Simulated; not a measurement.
Step 3 of the relaxation of Ta interstitial started as a split pair with Ta in bcc Ta, charge 0: positions (Å) and forces (eV/Å). Calculation: PBE, PAW (plane waves to 420 eV). 4×4×4 shifted k-points, no spin polarisation. The relaxation began from host sites. No random moves were made, so the site's symmetry is held. Other starts of this defect can end lower.

```
55
Lattice="9.9571 0.0000 0.0000 0.0000 9.9571 0.0000 0.0000 0.0000 9.9571" Properties=species:S:1:pos:R:3:forces:R:3 pbc="T T T"
Ta     1.7460     1.7460     1.9212    1.9265    1.9265    4.4213
Ta     0.0000     0.0000     3.3208    0.0000    0.0000   -0.0964
Ta     1.6583     1.6583     4.9785   -0.0695   -0.0695    0.0000
Ta     0.0000     0.0000     6.6363    0.0000    0.0000    0.0964
Ta     1.7460     1.7460     8.0359    1.9265    1.9265   -4.4213
Ta    -0.0109     3.3708     0.0000   -0.2157    1.3731    0.0000
Ta     1.6652     4.9863     1.6649    0.1202    0.1081    0.0752
Ta    -0.0157     3.3326     3.3289   -0.4088    0.3245    0.3221
Ta     1.6563     4.9806     4.9785   -0.1246    0.0890    0.0000
Ta    -0.0157     3.3326     6.6281   -0.4088    0.3245   -0.3221
Ta     1.6652     4.9863     8.2921    0.1202    0.1081   -0.0752
Ta     0.0109     6.5863     0.0000    0.2157   -1.3731    0.0000
Ta     1.6559     8.3011     1.6525    0.0155   -0.0155   -0.1668
Ta     0.0157     6.6245     3.3289    0.4088   -0.3245    0.3221
Ta     1.6568     8.3003     4.9785   -0.0607    0.0607    0.0000
Ta     0.0157     6.6245     6.6281    0.4088   -0.3245   -0.3221
Ta     1.6559     8.3011     8.3046    0.0155   -0.0155    0.1668
Ta     3.3708    -0.0109     0.0000    1.3731   -0.2157    0.0000
Ta     4.9863     1.6652     1.6649    0.1081    0.1202    0.0752
Ta     3.3326    -0.0157     3.3289    0.3245   -0.4088    0.3221
Ta     4.9806     1.6563     4.9785    0.0890   -0.1246    0.0000
Ta     3.3326    -0.0157     6.6281    0.3245   -0.4088   -0.3221
Ta     4.9863     1.6652     8.2921    0.1081    0.1202   -0.0752
Ta     3.3128     3.3128     0.0000   -0.0653   -0.0653    0.0000
Ta     4.9785     4.9785     1.6570    0.0000    0.0000   -0.1109
Ta     3.3315     3.3315     3.3282    0.3803    0.3803    0.2641
Ta     4.9785     4.9785     4.9785    0.0000    0.0000    0.0000
Ta     3.3315     3.3315     6.6289    0.3803    0.3803   -0.2641
Ta     4.9785     4.9785     8.3001    0.0000    0.0000    0.1109
Ta     3.3184     6.6387     0.0000   -0.0720    0.0720    0.0000
Ta     4.9708     8.2919     1.6649   -0.1081   -0.1202    0.0752
Ta     3.3168     6.6403     3.3179   -0.0604    0.0604   -0.0399
Ta     4.9765     8.3008     4.9785   -0.0890    0.1246    0.0000
Ta     3.3168     6.6403     6.6392   -0.0604    0.0604    0.0399
Ta     4.9708     8.2919     8.2921   -0.1081   -0.1202   -0.0752
Ta     6.5863     0.0109     0.0000   -1.3731    0.2157    0.0000
Ta     8.3011     1.6559     1.6525   -0.0155    0.0155   -0.1668
Ta     6.6245     0.0157     3.3289   -0.3245    0.4088    0.3221
Ta     8.3003     1.6568     4.9785    0.0607   -0.0607    0.0000
Ta     6.6245     0.0157     6.6281   -0.3245    0.4088   -0.3221
Ta     8.3011     1.6559     8.3046   -0.0155    0.0155    0.1668
Ta     6.6387     3.3184     0.0000    0.0720   -0.0720    0.0000
Ta     8.2919     4.9708     1.6649   -0.1202   -0.1081    0.0752
Ta     6.6403     3.3168     3.3179    0.0604   -0.0604   -0.0399
Ta     8.3008     4.9765     4.9785    0.1246   -0.0890    0.0000
Ta     6.6403     3.3168     6.6392    0.0604   -0.0604    0.0399
Ta     8.2919     4.9708     8.2921   -0.1202   -0.1081   -0.0752
Ta     6.6442     6.6442     0.0000    0.0653    0.0653    0.0000
Ta     8.2111     8.2111     1.9212   -1.9265   -1.9265    4.4213
Ta     6.6256     6.6256     3.3282   -0.3803   -0.3803    0.2641
Ta     8.2987     8.2987     4.9785    0.0695    0.0695    0.0000
Ta     6.6256     6.6256     6.6289   -0.3803   -0.3803   -0.2641
Ta     8.2111     8.2111     8.0359   -1.9265   -1.9265   -4.4213
Ta    -0.9590    -0.9590     0.0000    4.9300    4.9300    0.0000
Ta     0.9590     0.9590     0.0000   -4.9300   -4.9300    0.0000
```

The cell's energy here lies 3.52 eV above the relaxed end, reached after 7 steps.
